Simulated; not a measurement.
The parent structure is CaMg2Bi2 (space group P-3m1, No. 164; a = 4.735 Å, c = 7.598 Å).

Structures relaxed with PBEsol, without spin-orbit coupling.

Base:

Simulated powder pattern, Cu Kα, λ = 1.54184 Å (kinematic, ideal powder, no thermal factors, no anomalous dispersion; the 14 strongest lines at most, above 2 %, up to 2θ = 90°):

```
2θ (°)  I/Imax (%)    hkl
------  ----------  -----
21.67           23  (100)
23.42           24  (002)
24.67          100  (011)
32.12           35  (012)
38.01           40  (110)
41.93           35  (103)
45.13           27  (112)
45.84           20  (201)
50.59          9.9  (202)
57.87           14  (023)
61.02           18  (121)
62.71           11  (114)
64.99          9.3  (122)
71.35           15  (213)
```

After one change:

Simulated powder pattern, Cu Kα, λ = 1.54184 Å (kinematic, ideal powder, no thermal factors, no anomalous dispersion; the 14 strongest lines at most, above 2 %, up to 2θ = 90°):

```
2θ (°)  I/Imax (%)
------  ----------
23.42           17
23.90           22
26.34          100
33.71           26
41.17           30
43.55           26
48.16           22
49.54           19
54.22          6.9
61.48          9.7
65.80          9.2
66.31           16
70.28          6.4
76.68           10
```

**Question.** Which change produced these results?
A. x(Be) = 0.5, 10 atoms, C2/m
B. x(Be) = 0.75, 10 atoms, P3m1
C. x(Be) = 0.25, 10 atoms, Pm

**Answer.** B, x(Be) = 0.75, 10 atoms, P3m1. Its volume per atom is 24.81 Å³ against 29.50 Å³, and its space group is P3m1 (No. 156).

Each cell is one ordered arrangement of few atoms, which overstates ordering effects compared with a random alloy. No phonon test of stability was made.
